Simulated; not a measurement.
The reference is CsCaBr₃ in the cubic perovskite structure (space group Pm-3m, No. 221; a = 5.640 Å; a cell from a computed database, its experimental status unchecked). Axes: x, y, z lie along the cube axes.

One thing is altered: biaxial strain −3.30 %, plane normal [001], relaxed out of plane (Cartesian); in-plane vectors clamped, the third vector and the atoms free.

Levels (PAW): PBEsol (420 eV, scalar-relativistic without spin-orbit coupling); HSE06 (420 eV, scalar-relativistic without spin-orbit coupling).

The geometry is relaxed with PBEsol.

* **PBEsol band gap**: 4.48 eV

Task: What does HSE06 give at this geometry for the band gap?

Result: The band gap grows by 1.359 eV (4.48 eV → 5.83 eV).

Single points use the geometry relaxed with PBEsol. The hybrid gap comes from the SCF mesh plus the semilocal run's edge points and a few special points and is an upper bound. No phonon test of stability was made. Many cubic perovskites are stable only at high temperature; tilts and polar distortions were not tested.
